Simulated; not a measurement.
Start from BeTe in the zinc blende structure (space group F-43m, No. 216; a = 5.664 Å). Axes: x, y, z lie along the cube axes.

Computed with PBE/PAW, no spin-orbit coupling.

Before the change:

| Quantity | Value |
|---|---|
| Band gap | 2.03 eV |

Now apply this change: biaxial strain +1.38 %, plane normal [001], relaxed out of plane (Cartesian); in-plane vectors clamped, the third vector and the atoms free.

**Question.** What does the calculation give for the out-of-plane strain after the change?

**Answer.** The out-of-plane strain comes out as -1.05 %.

**Question.** What does the calculation give for the band gap after the change?

**Answer.** The band gap shrinks by 0.14 eV to 1.89 eV.

With Te present, leaving out spin-orbit coupling can change the band edges. Stability against distortions was not tested.
